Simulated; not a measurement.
Defect migration in amorphous Hf10Si10O40 (a melt-quenched model of 60 atoms): interstitial H, charge state +1. Method: PBE, PAW (plane waves to 420 eV).

Settings: 60 host sites, the glass model's own volume, the Γ point alone, smearing 0.01 eV, spin-restricted, no image-charge correction. Static, classical nuclei. Spin-orbit coupling is left out. This is one neighbourhood of one small, fast-quenched model, and the added charge may sit on a native defect of the glass. The charge state is imposed; whether it is stable for some Fermi level was not computed. Sites that were not tried may lie lower. The start lies 0.16 eV above the end of the step (PBE).

The step: a concerted move, in which H travels most; the atom moves 2.96 Å along (-0.16, -0.09, -0.26) of the unit cell; the moving atom starts with neighbours O at 0.98 Å and ends with O at 1.01, O at 1.54 Å. On the band's own sampling the forward barrier is 0.94 eV. Harmonic modes of the moving H atom alone, all others held, come from finite differences of 0.015 Å. The saddle point's order was not checked.

Give the atom's modes at both geometries.

start 13.4, 26.3, 105.3 THz; saddle point 20.2i, 33.8 and 52.0 THz.

What attempt frequency and zero-point change of the barrier follow from these modes alone, and what classical rate at 500 K?

ν = (13.4 × 26.3 × 105.3) / (33.8 × 52.0) ≈ 21 THz. The zero-point energy changes the barrier by h/2 × (85.8 − 145.1) THz = -0.123 eV. The classical rate is ν exp(−0.94/0.0431) ≈ 7000 s⁻¹. One atom's modes give a rough prefactor, not that of the whole cell.
